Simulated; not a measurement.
An input (PBEsol, PAW, cutoff 420 eV, no SOC, earlier PAW set):

Input:
```yaml
crystal:
  lattice:
    - [-1.8264813919, 2.4557407505, 2.7115023952]
    - [1.8264813919, -2.4557407505, 2.7115023952]
    - [1.8264813919, 2.4557407505, -2.7115023952]
  atoms:
    - { symbol: Li, position: [0.7385565876, 0.2385565876, 0.5] }
    - { symbol: Li, position: [0.2614434124, 0.7614434124, 0.5] }
    - { symbol: C, position: [0.8692353266, 0, 0.8692353266] }
    - { symbol: C, position: [0.1307646734, 0, 0.1307646734] }
basis: { ecutwfc: 420, ecutrho_ratio: 4, xc_grid: 2, fft_grid_basis: typed }
kpoints: { mp_grid: { grid: [11, 11, 11] } }
hamiltonian:
  xc: pbesol
  dispersion: none
  pseudopotentials: { paw: { folder: ./paw }, kind: paw }
scf: { occupations: { method: fermi_dirac, width: 0.05 }, convergence: { dr2_threshold: 0.0000000004 } }
relax: { f_tol: 0.005, max_steps: 50 }
output: { forces: true, stress: true }
checkpoint: { write: state.ck, write_every: 1000 }
```

**Question.** Which symmetry and how many k-points will the program report, and about how many plane waves at Γ?

**Answer.** Space group Immm (ITA 71) with 8 operations, k-points 216 of 1331, and 939 plane waves at Γ.

**Question.** And the final pressure?

**Answer.** -2.65 GPa (compression positive).

The cells carry an imposed strain or load. Whether these cells are dynamically stable was not tested. The cell was made from LiC (space group Immm, No. 71) by this change: isotropic strain +2.22 %.
